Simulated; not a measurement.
A periodic model of molten gallium oxide (Ga28O42): The frame is taken from the liquid, at a set temperature of 2400 K (mean kinetic temperature of the stretch 2404 K), run with the CHGNet potential and a short-range wall. O atoms were pushed apart under 1.9 Å during the dynamics, to hinder bonds among them. The volume is set by the preparation, not predicted. It is a model cell: composition and starting density were chosen by hand, and all elements were melted together. Levels lie close to the Fermi energy in this frame, and no moments were tried. The stretch lasted under a few ps.

```xyz
70
Lattice="9.7310 0.0000 0.0000 0.0000 9.7310 0.0000 0.0000 0.0000 9.7310" Properties=species:S:1:pos:R:3 pbc="T T T"
Ga     7.8940     6.9982     5.4230
Ga     7.7748     8.7049     2.8913
Ga     6.5227     4.5897     5.6640
Ga     7.5625     3.8255     8.2515
Ga     9.4805     1.3525     7.6172
Ga     5.0558     1.2499     3.9801
Ga     8.2879     5.0464     2.7536
Ga     2.8483     6.2849     7.2491
Ga     2.4938     6.9629     0.9685
Ga     9.6659     1.6336     1.5132
Ga     7.3055     8.6963     9.5186
Ga     5.1283     3.6508     2.9319
Ga     7.4205     9.7189     6.3107
Ga     2.7135     3.9502     9.4860
Ga     6.1679     5.5451     0.4519
Ga     1.1439     5.4926     5.3763
Ga     5.1786     8.1277     5.4512
Ga     9.6965     3.9373     6.6649
Ga     0.7356     7.9686     7.6795
Ga     6.4836     1.6707     0.4948
Ga     4.1077     0.0246     7.6174
Ga     2.4997     8.4408     4.0904
Ga     3.8319     3.2075     6.1507
Ga     8.2564     2.3041     4.5118
Ga     4.6694     7.3257     2.4026
Ga     2.0332     0.1710     0.4375
Ga     1.9637     0.9895     5.2826
Ga     1.4617     4.4792     2.6507
O      7.6883     1.5272     7.3561
O      3.8058     7.5581     4.6315
O      1.1167     3.9584     4.3644
O      6.4537     1.5302     4.9225
O      3.9976     1.1122     6.0968
O      2.6255     3.7442     1.2730
O      0.6445     1.3419     9.3699
O      6.9552     4.1311     3.9424
O      8.5144     2.0829     2.7728
O      8.6722     6.2734     3.7881
O      9.5554     4.5845     1.6430
O      1.0760     6.1431     7.3476
O      9.7114     1.8579     5.4183
O      6.1335     8.2850     3.4377
O      6.1573     6.4413     5.3759
O      3.0513     0.4794     3.9276
O      1.4644     1.0856     1.9914
O      5.5398     5.2010     2.0174
O      6.7872     7.4033     0.9344
O      8.2685     8.8949     4.8498
O      3.5349     5.7646     8.9938
O      7.7839     0.0308     1.2422
O      1.6360     8.1684     9.5132
O      8.2736     4.8147     6.0009
O      5.7972     9.0692     6.9202
O      7.3306     5.5011     8.7923
O      3.4651     1.0366     9.0430
O      2.5186     6.0235     2.5479
O      5.5946     3.7821     7.0269
O      5.8521     9.7058     9.1591
O      3.3570     7.9963     7.2197
O      1.0771     7.5935     5.4398
O      2.6679     8.5321     2.2507
O      4.1104     3.0640     4.2941
O      4.4502     7.5049     0.7036
O      7.2627     3.1670     0.2636
O      3.1098     5.1682     5.5985
O      9.3772     3.4091     8.4176
O      8.6438     8.7046     8.0013
O      2.3431     3.2281     7.5282
O      5.4125     2.0593     2.2361
O      1.3494     0.2225     6.9585
```

All values below come from PBE, scalar-relativistic without spin-orbit coupling (plane waves to 420 eV, PAW). Sampling: the zone centre alone; Fermi-Dirac width 0.1 eV; no spin polarisation. One k-point is coarse where levels lie close to the Fermi energy, as here: forces can move by some tenths of an eV/Å on a denser mesh.

### Question
What static pressure (without the ions' kinetic part) does the frame have on this sampling and cutoff?

### Answer
2.38 GPa

### Question
Give the DFT forces beside those of the CHGNet potential, and the mean absolute difference of the components.

### Answer

```json
[
 {"atom": "Ga1", "Fx": "2.09", "Fy": "-0.12", "Fz": "-2.00", "Fx CHGNet": "1.81", "Fy CHGNet": "-0.55", "Fz CHGNet": "-1.91"},
 {"atom": "Ga2", "Fx": "0.00", "Fy": "0.37", "Fz": "-1.18", "Fx CHGNet": "0.09", "Fy CHGNet": "0.10", "Fz CHGNet": "-1.27"},
 {"atom": "Ga3", "Fx": "-2.78", "Fy": "0.04", "Fz": "0.43", "Fx CHGNet": "-2.33", "Fy CHGNet": "0.24", "Fz CHGNet": "0.45"},
 {"atom": "Ga4", "Fx": "-1.10", "Fy": "-1.35", "Fz": "0.90", "Fx CHGNet": "-1.05", "Fy CHGNet": "-1.32", "Fz CHGNet": "0.90"},
 {"atom": "Ga5", "Fx": "2.77", "Fy": "-0.71", "Fz": "1.91", "Fx CHGNet": "2.41", "Fy CHGNet": "-0.55", "Fz CHGNet": "1.62"},
 {"atom": "Ga6", "Fx": "-3.86", "Fy": "-0.24", "Fz": "-0.93", "Fx CHGNet": "-4.07", "Fy CHGNet": "0.04", "Fz CHGNet": "-0.81"},
 {"atom": "Ga7", "Fx": "-1.94", "Fy": "-3.38", "Fz": "-1.40", "Fx CHGNet": "-1.22", "Fy CHGNet": "-2.85", "Fz CHGNet": "-1.19"},
 {"atom": "Ga8", "Fx": "4.18", "Fy": "-1.32", "Fz": "0.23", "Fx CHGNet": "3.71", "Fy CHGNet": "-1.38", "Fz CHGNet": "0.04"},
 {"atom": "Ga9", "Fx": "1.14", "Fy": "1.13", "Fz": "-1.33", "Fx CHGNet": "1.14", "Fy CHGNet": "1.00", "Fz CHGNet": "-1.03"},
 {"atom": "Ga10", "Fx": "-2.07", "Fy": "0.61", "Fz": "-2.21", "Fx CHGNet": "-1.26", "Fy CHGNet": "0.29", "Fz CHGNet": "-1.64"},
 {"atom": "Ga11", "Fx": "0.64", "Fy": "-0.92", "Fz": "-1.17", "Fx CHGNet": "0.67", "Fy CHGNet": "-0.64", "Fz CHGNet": "-1.36"},
 {"atom": "Ga12", "Fx": "0.82", "Fy": "2.50", "Fz": "-0.24", "Fx CHGNet": "0.96", "Fy CHGNet": "2.63", "Fz CHGNet": "-0.05"},
 {"atom": "Ga13", "Fx": "-0.52", "Fy": "1.79", "Fz": "0.86", "Fx CHGNet": "-0.28", "Fy CHGNet": "1.60", "Fz CHGNet": "0.73"},
 {"atom": "Ga14", "Fx": "0.80", "Fy": "1.39", "Fz": "-12.20", "Fx CHGNet": "0.87", "Fy CHGNet": "1.20", "Fz CHGNet": "-10.91"},
 {"atom": "Ga15", "Fx": "1.31", "Fy": "2.57", "Fz": "-2.81", "Fx CHGNet": "1.30", "Fy CHGNet": "2.28", "Fz CHGNet": "-2.80"},
 {"atom": "Ga16", "Fx": "2.84", "Fy": "3.64", "Fz": "-1.44", "Fx CHGNet": "2.16", "Fy CHGNet": "2.60", "Fz CHGNet": "-0.79"},
 {"atom": "Ga17", "Fx": "1.47", "Fy": "-0.72", "Fz": "1.13", "Fx CHGNet": "1.32", "Fy CHGNet": "-0.48", "Fz CHGNet": "1.04"},
 {"atom": "Ga18", "Fx": "2.13", "Fy": "-2.00", "Fz": "1.97", "Fx CHGNet": "2.29", "Fy CHGNet": "-1.13", "Fz CHGNet": "1.21"},
 {"atom": "Ga19", "Fx": "0.13", "Fy": "2.38", "Fz": "-0.26", "Fx CHGNet": "0.56", "Fy CHGNet": "1.94", "Fz CHGNet": "-0.46"},
 {"atom": "Ga20", "Fx": "-2.18", "Fy": "-4.29", "Fz": "1.10", "Fx CHGNet": "-1.82", "Fy CHGNet": "-3.71", "Fz CHGNet": "0.65"},
 {"atom": "Ga21", "Fx": "-0.44", "Fy": "-0.38", "Fz": "1.70", "Fx CHGNet": "-0.55", "Fy CHGNet": "-0.18", "Fz CHGNet": "1.63"},
 {"atom": "Ga22", "Fx": "-4.81", "Fy": "-0.02", "Fz": "-1.36", "Fx CHGNet": "-4.27", "Fy CHGNet": "0.13", "Fz CHGNet": "-0.97"},
 {"atom": "Ga23", "Fx": "-0.13", "Fy": "0.89", "Fz": "1.79", "Fx CHGNet": "-0.62", "Fy CHGNet": "0.81", "Fz CHGNet": "1.65"},
 {"atom": "Ga24", "Fx": "-2.59", "Fy": "-0.12", "Fz": "-1.62", "Fx CHGNet": "-2.52", "Fy CHGNet": "-0.20", "Fz CHGNet": "-1.45"},
 {"atom": "Ga25", "Fx": "1.24", "Fy": "0.74", "Fz": "2.93", "Fx CHGNet": "0.94", "Fy CHGNet": "0.78", "Fz CHGNet": "2.58"},
 {"atom": "Ga26", "Fx": "0.92", "Fy": "1.28", "Fz": "-0.52", "Fx CHGNet": "0.80", "Fy CHGNet": "1.03", "Fz CHGNet": "-0.61"},
 {"atom": "Ga27", "Fx": "-0.65", "Fy": "0.63", "Fz": "2.63", "Fx CHGNet": "-0.04", "Fy CHGNet": "0.34", "Fz CHGNet": "2.31"},
 {"atom": "Ga28", "Fx": "0.50", "Fy": "0.09", "Fz": "-1.92", "Fx CHGNet": "0.35", "Fy CHGNet": "0.18", "Fz CHGNet": "-1.69"},
 {"atom": "O29", "Fx": "0.23", "Fy": "0.08", "Fz": "-0.28", "Fx CHGNet": "0.50", "Fy CHGNet": "0.19", "Fz CHGNet": "-0.22"},
 {"atom": "O30", "Fx": "2.17", "Fy": "-3.12", "Fz": "-1.36", "Fx CHGNet": "2.15", "Fy CHGNet": "-2.58", "Fz CHGNet": "-1.25"},
 {"atom": "O31", "Fx": "-0.93", "Fy": "0.04", "Fz": "0.01", "Fx CHGNet": "-1.01", "Fy CHGNet": "0.31", "Fz CHGNet": "-0.64"},
 {"atom": "O32", "Fx": "4.24", "Fy": "-0.41", "Fz": "1.67", "Fx CHGNet": "4.35", "Fy CHGNet": "-0.66", "Fz CHGNet": "1.73"},
 {"atom": "O33", "Fx": "-1.05", "Fy": "1.68", "Fz": "-0.09", "Fx CHGNet": "-0.88", "Fy CHGNet": "1.56", "Fz CHGNet": "0.02"},
 {"atom": "O34", "Fx": "-0.91", "Fy": "-1.82", "Fz": "9.81", "Fx CHGNet": "-0.94", "Fy CHGNet": "-1.82", "Fz CHGNet": "8.28"},
 {"atom": "O35", "Fx": "-1.49", "Fy": "-0.54", "Fz": "0.46", "Fx CHGNet": "-1.74", "Fy CHGNet": "-0.66", "Fz CHGNet": "0.61"},
 {"atom": "O36", "Fx": "0.03", "Fy": "-1.60", "Fz": "-1.37", "Fx CHGNet": "-0.01", "Fy CHGNet": "-1.56", "Fz CHGNet": "-1.61"},
 {"atom": "O37", "Fx": "-0.59", "Fy": "0.28", "Fz": "-0.20", "Fx CHGNet": "-0.50", "Fy CHGNet": "0.44", "Fz CHGNet": "-0.26"},
 {"atom": "O38", "Fx": "0.86", "Fy": "5.07", "Fz": "3.05", "Fx CHGNet": "0.53", "Fy CHGNet": "4.49", "Fz CHGNet": "2.86"},
 {"atom": "O39", "Fx": "1.18", "Fy": "-0.48", "Fz": "-0.23", "Fx CHGNet": "1.12", "Fy CHGNet": "-0.44", "Fz CHGNet": "0.27"},
 {"atom": "O40", "Fx": "-2.72", "Fy": "-1.50", "Fz": "0.86", "Fx CHGNet": "-2.61", "Fy CHGNet": "-1.00", "Fz CHGNet": "1.07"},
 {"atom": "O41", "Fx": "1.45", "Fy": "0.30", "Fz": "2.20", "Fx CHGNet": "1.21", "Fy CHGNet": "0.05", "Fz CHGNet": "2.09"},
 {"atom": "O42", "Fx": "-2.97", "Fy": "-0.07", "Fz": "0.65", "Fx CHGNet": "-2.83", "Fy CHGNet": "0.07", "Fz CHGNet": "0.49"},
 {"atom": "O43", "Fx": "0.21", "Fy": "0.30", "Fz": "1.03", "Fx CHGNet": "0.39", "Fy CHGNet": "0.34", "Fz CHGNet": "1.21"},
 {"atom": "O44", "Fx": "0.42", "Fy": "0.97", "Fz": "-0.03", "Fx CHGNet": "0.37", "Fy CHGNet": "1.13", "Fz CHGNet": "0.63"},
 {"atom": "O45", "Fx": "2.37", "Fy": "-1.22", "Fz": "0.93", "Fx CHGNet": "1.61", "Fy CHGNet": "-0.90", "Fz CHGNet": "0.76"},
 {"atom": "O46", "Fx": "-1.18", "Fy": "-0.02", "Fz": "1.98", "Fx CHGNet": "-1.40", "Fy CHGNet": "-0.15", "Fz CHGNet": "1.97"},
 {"atom": "O47", "Fx": "1.12", "Fy": "-2.04", "Fz": "0.78", "Fx CHGNet": "0.79", "Fy CHGNet": "-2.40", "Fz CHGNet": "0.96"},
 {"atom": "O48", "Fx": "-0.08", "Fy": "-0.98", "Fz": "0.32", "Fx CHGNet": "-0.54", "Fy CHGNet": "-0.52", "Fz CHGNet": "0.30"},
 {"atom": "O49", "Fx": "-1.61", "Fy": "-2.20", "Fz": "0.25", "Fx CHGNet": "-1.50", "Fy CHGNet": "-1.75", "Fz CHGNet": "0.25"},
 {"atom": "O50", "Fx": "1.47", "Fy": "1.07", "Fz": "1.46", "Fx CHGNet": "1.45", "Fy CHGNet": "1.27", "Fz CHGNet": "1.44"},
 {"atom": "O51", "Fx": "-1.07", "Fy": "-0.57", "Fz": "-0.59", "Fx CHGNet": "-1.17", "Fy CHGNet": "-0.26", "Fz CHGNet": "-0.50"},
 {"atom": "O52", "Fx": "1.31", "Fy": "1.07", "Fz": "1.11", "Fx CHGNet": "1.00", "Fy CHGNet": "0.71", "Fz CHGNet": "1.16"},
 {"atom": "O53", "Fx": "0.56", "Fy": "-1.37", "Fz": "-2.15", "Fx CHGNet": "0.53", "Fy CHGNet": "-1.51", "Fz CHGNet": "-2.10"},
 {"atom": "O54", "Fx": "-1.09", "Fy": "1.20", "Fz": "0.02", "Fx CHGNet": "-1.05", "Fy CHGNet": "1.12", "Fz CHGNet": "-0.10"},
 {"atom": "O55", "Fx": "-0.72", "Fy": "-0.79", "Fz": "0.92", "Fx CHGNet": "-0.45", "Fy CHGNet": "-1.19", "Fz CHGNet": "0.97"},
 {"atom": "O56", "Fx": "-0.38", "Fy": "-0.22", "Fz": "0.07", "Fx CHGNet": "-0.44", "Fy CHGNet": "-0.36", "Fz CHGNet": "0.14"},
 {"atom": "O57", "Fx": "0.10", "Fy": "0.03", "Fz": "-0.76", "Fx CHGNet": "0.46", "Fy CHGNet": "0.00", "Fz CHGNet": "-0.69"},
 {"atom": "O58", "Fx": "0.01", "Fy": "3.02", "Fz": "1.11", "Fx CHGNet": "-0.12", "Fy CHGNet": "3.44", "Fz CHGNet": "0.93"},
 {"atom": "O59", "Fx": "0.76", "Fy": "1.74", "Fz": "-0.17", "Fx CHGNet": "1.03", "Fy CHGNet": "1.80", "Fz CHGNet": "-0.05"},
 {"atom": "O60", "Fx": "0.29", "Fy": "-0.57", "Fz": "-1.64", "Fx CHGNet": "0.43", "Fy CHGNet": "-0.37", "Fz CHGNet": "-1.83"},
 {"atom": "O61", "Fx": "0.15", "Fy": "-0.84", "Fz": "-1.20", "Fx CHGNet": "0.26", "Fy CHGNet": "-1.20", "Fz CHGNet": "-1.63"},
 {"atom": "O62", "Fx": "0.19", "Fy": "-0.55", "Fz": "-0.02", "Fx CHGNet": "0.31", "Fy CHGNet": "-0.67", "Fz CHGNet": "0.03"},
 {"atom": "O63", "Fx": "-1.32", "Fy": "-0.38", "Fz": "-1.11", "Fx CHGNet": "-0.93", "Fy CHGNet": "-0.73", "Fz CHGNet": "-1.07"},
 {"atom": "O64", "Fx": "-0.26", "Fy": "1.24", "Fz": "-0.24", "Fx CHGNet": "-0.77", "Fy CHGNet": "0.59", "Fz CHGNet": "-0.03"},
 {"atom": "O65", "Fx": "-0.49", "Fy": "0.48", "Fz": "2.31", "Fx CHGNet": "-0.53", "Fy CHGNet": "0.65", "Fz CHGNet": "2.48"},
 {"atom": "O66", "Fx": "0.09", "Fy": "0.09", "Fz": "-2.51", "Fx CHGNet": "0.25", "Fy CHGNet": "-0.13", "Fz CHGNet": "-2.73"},
 {"atom": "O67", "Fx": "-0.10", "Fy": "-0.43", "Fz": "-0.61", "Fx CHGNet": "-0.05", "Fy CHGNet": "-0.35", "Fz CHGNet": "-0.34"},
 {"atom": "O68", "Fx": "0.56", "Fy": "0.79", "Fz": "0.29", "Fx CHGNet": "0.53", "Fy CHGNet": "1.00", "Fz CHGNet": "0.66"},
 {"atom": "O69", "Fx": "0.47", "Fy": "-2.30", "Fz": "-1.47", "Fx CHGNet": "0.44", "Fy CHGNet": "-2.51", "Fz CHGNet": "-1.65"},
 {"atom": "O70", "Fx": "-1.19", "Fy": "0.10", "Fz": "-0.27", "Fx CHGNet": "-1.61", "Fy CHGNet": "0.33", "Fz CHGNet": "-0.47"}
]
```
(forces in eV/Å)
Mean absolute difference 0.236 eV/Å against an r.m.s. DFT component of 1.87 eV/Å.
